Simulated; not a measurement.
## Migration barriers: Ti vacancy in TiB2 (P6/mmm), neutral cell

Consider Ti vacancy in TiB2 (P6/mmm), neutral cell. These are PBE, PAW (plane waves to 420 eV) values and carry that method's errors.

81-site cell at the relaxed PBE lattice, a 2×2×2 k-point mesh shifted by half a step along c, smearing 0.10 eV, spin-restricted, no finite-size correction. Static, classical nuclei. Forms of the defect that were not tried may lie lower.

Barriers: single points on a 3×3×3 k-point mesh shifted by half a step along c at the bands' geometries (they differ from the bands' own by up to 0.11 eV, and are uncertain by about as much).

```json
[
 {"Route": "one Ti atom jumps into the vacancy from a nearby Ti site", "Start site over the lowest site run (eV)": "0.00", "Hop (Å)": "3.00", "Forward barrier (eV)": "5.88", "Backward barrier (eV)": "5.88", "Neighbours at the start": "4 B at 2.36, 4 B at 2.38, 4 B at 2.39; 2 Ti at 3.01, 2 Ti at 3.04, Ti at 3.07 Å", "Neighbours at the saddle": "4 B at 2.09; 2 Ti at 2.68 Å", "Saddle order": "not checked, on a symmetry element", "Forward, on the band's own sampling (eV)": "5.80"},
 {"Route": "one Ti atom jumps into the vacancy from a nearby Ti site", "Start site over the lowest site run (eV)": "0.00", "Hop (Å)": "3.22", "Forward barrier (eV)": "8.48", "Backward barrier (eV)": "8.48", "Neighbours at the start": "12 B at 2.38; 6 Ti at 3.03 Å", "Neighbours at the saddle": "6 B at 1.97 Å", "Saddle order": "not checked, on a symmetry element", "Forward, on the band's own sampling (eV)": "8.37"}
]
```

Paths come from CI-NEB runs. Of the routes that converged and passed our checks, the lowest saddle point lies 5.88 eV above the lowest of the sites run (one Ti atom jumps into the vacancy from a nearby Ti site); other sites, such as split forms, and other routes may lie lower. A band can be held on a symmetry element, so unchecked saddle points there may be too high.

The whole set of runs took roughly 2.1 core-hours.
